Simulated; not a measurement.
Element substitutions in Sn

Consider Sn (space group I4_1/amd, No. 141).

```
Sn
1.0
   -2.97350     2.97350     1.60615
    2.97350    -2.97350     1.60615
    2.97350     2.97350    -1.60615
Sn
2
Direct
  0.75000   0.25000   0.50000
  0.00000   0.00000   0.00000
```

Each row replaces one element on all its sites; cell and atoms are relaxed.

Level of theory: DFT with PBE, PAW potentials and a 420 eV plane-wave cutoff, no spin-orbit coupling.

```
change   c/a ratio  shortest interatomic distance
-------  ---------  -----------------------------
base         0.540                     5.820 bohr
Sn → Fe      0.534                     4.481 bohr
Sn → Cu      0.526                     4.539 bohr
Sn → Ir      0.567                     4.767 bohr
```

The magnetic state is the one reached from the starting moments; the real material's order can differ, and small cells can't hold many antiferromagnetic ones. Whether these cells are dynamically stable was not tested. As relaxed here, Fe, Cu and Ir are hypothetical phases, not in the database extracts checked. Spin-polarised in the final run: Fe; the other runs are not.
